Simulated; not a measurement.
A user runs the unnamed code on Fe (Im-3m, 1 atom in the cell) and asks whether the run is sound. The aim is a self-consistent single point with DFT, LDA (PW92), plane waves, PAW files made with PBE.

Input:

Unnamed-code input:
```yaml
# Fe
crystal:
  lattice:
    - [-1.426939, 1.426939, 1.426939]
    - [1.426939, -1.426939, 1.426939]
    - [1.426939, 1.426939, -1.426939]
  atoms:
    - { symbol: Fe, position: [0.000000, 0.000000, 0.000000], spin: 4.0 }
basis:
  ecutwfc: 125.0
kpoints:
  mp_grid:
    grid: [16, 16, 16]
    shift: [0.5, 0.5, 0.5]
hamiltonian:
  xc: lda
  pseudopotentials:
    paw: { folder: ./paw }
    kind: paw
magnetization:
  spin_polarized: true
scf:
  occupations:
    method: methfessel_paxton
    width: 0.1
output:
  forces: true
  eigenvalues: true
  stress: true
```

Output (repeated stretches shortened):

```
WARN basis.ecutwfc = 125 eV is below the records' recommended cutoff, and the density's cutoff is lower with it unless basis.ecutrho_ratio is high enough to …
WARN dft: RAYON_NUM_THREADS=1 ignored (pool sized by the plan → 1); use --threads N
Pseudopotentials: kind: paw
Pseudopotential: Fe, paw, valence charge 16
Crystal: 1 atoms, lattice volume = 11.622 Å³
Basis set: ecut = 125 eV, 43 PW (Γ)
Bands: 14, of which v1, the nominal top of the filled ones, is band 8 counted from 1 (7 counted from 0)
Symmetry: 48 space group operations
Space group: Im-3m (ITA 229), of the structure as read, at distance tolerance 2.3e-5 Å
Magnetic group: BNS 229.140 (UNI 1642), of the structure as read, at distance tolerance 2.3e-5 Å
k-points: 140 of 4096
PAW frozen core: Fe, regenerated for the run's functional, and the local potential with it
Initial density: superposition of atomic densities (chi_scale 0.1, normalization cell)
Starting moments: Σ|m| = 4 μB on 1 of 1 site
Initial wavefunctions: pseudopotential atomic-orbital guess
Eigensolver: davidson
Functional: x = slater, c = lda
SCF iter   1: F=—  HF=-4359.348033 eV  |F-HF|=—  |Δ(HF+E_count)|=         —  Δρ=1.03e0 (↑1.03e0 ↓2.95e-1)  dr2=1.06e2  dr2_m=2.00e1  M=0.082 μB ∫|m|=0.092 μB  β_m=0.30  ethr=3.10e-3  ⟨swp⟩=1.0  Hψ=10366  notcnv=0
Mixer restart at iter 1: flushing history
all-band conjugate gradients solve this SCF's bands
preconditioner: auto → none
   [... lines left out ...]
SCF iter  12: F=—  HF=-4287.569926 eV  |F-HF|=—  |Δ(HF+E_count)|=   1.12e-9  S|Δr|=    0.00e0  Δρ=8.21e-7 (↑6.35e-7 ↓8.21e-7)  dr2=6.16e-11  dr2_m=3.49e-11  M=-0.000 μB ∫|m|=0.000 μB  β_m=0.91  ethr=1.90e-10  ⟨swp⟩=2.0  Hψ=7336  notcnv=0
SCF iter  13: F=-4287.569926 eV  HF=-4287.569926 eV  |F-HF|=1.82e-12  |Δ(HF+E_count)|=  3.37e-11  S|Δr|=    0.00e0  Δρ=1.89e-7 (↑1.68e-7 ↓1.89e-7)  dr2=7.86e-14  dr2_m=3.38e-12  M=-0.000 μB ∫|m|=0.000 μB  ethr=1.00e-12  ⟨swp⟩=1.0  Hψ=5042  notcnv=0
SCF 1 converged in 13 iterations: F = -4287.569926 eV  dr2 = 7.86e-14
WARN: the starting moments were not kept: the SCF closed with an absolute magnetisation of 2.1e-6 μB, where they sum to 4 μB in size (1 site) …
   [... lines left out ...]
Absolute magnetization: 0.0000 μB (∫|ρ↑−ρ↓|, with the PAW one-centre terms)
Free energy (F): -4287.569926 eV
Fermi energy:    18.971167 eV
   [... lines left out ...]
  atom   1  Fe    -0.00000000     0.00000000     0.00000000
--- Stress (GPa, compression-positive) ---
     -121.512316      -0.000000       0.000000
       -0.000000    -121.512316       0.000000
       -0.000000      -0.000000    -121.512316
  P = ⅓ Tr σ = -121.5123 GPa (-1215.123 kbar)
  The stress holds the Pulay correction. Without it, at fixed plane waves, as pw.x and ABINIT print it: P = -4799.8351 GPa
```

Question: Is anything amiss in this input, and did it matter?

Answer: The run is not sound. The fault is a basis or grid far too coarse for these potentials. The error of an incomplete plane-wave basis or grid does not cancel at such settings. To fix it, restore the cutoff that the potentials need and check convergence. The run converged in 13 iterations without an error; against the sound input the free energy rises by 132 eV/atom, the pressure goes from -21.48 to -121.5 GPa and the size of the net moment goes from 2.18 to 0.00 μB/atom. At a fixed set of plane waves, without the program's Pulay estimate, the pressure is -4799.84 GPa against -21.60 GPa.

An input that runs soundly differs in these lines (not the only fix; some lines may just follow from the change or write a value another way):
```diff
-  ecutwfc: 125.0
+  ecutwfc: 420.0
```

With that input, the run converged in 10 iterations: free energy E − TS (on the zero of these files) -4419.8576 eV; Fermi level (on the code's own zero) 17.53 eV; pressure -21.48 GPa; size of the cell's spin moment 2.18 μB (DFT, LDA (PW92), plane waves, PAW files made with PBE).

On the sound input: the starting cell comes from a database of computed structures (which also holds hypothetical and non-ambient phases and stackings), without a prior relaxation at this level. Its lattice was rescaled by a random factor within 2.5 % of one. With one magnetic atom in the cell only a parallel order is possible. With a pressure of about -21 GPa the cell is away from its equilibrium volume at this level. The unnamed code's pressure includes its estimate of the finite-basis (Pulay) stress.
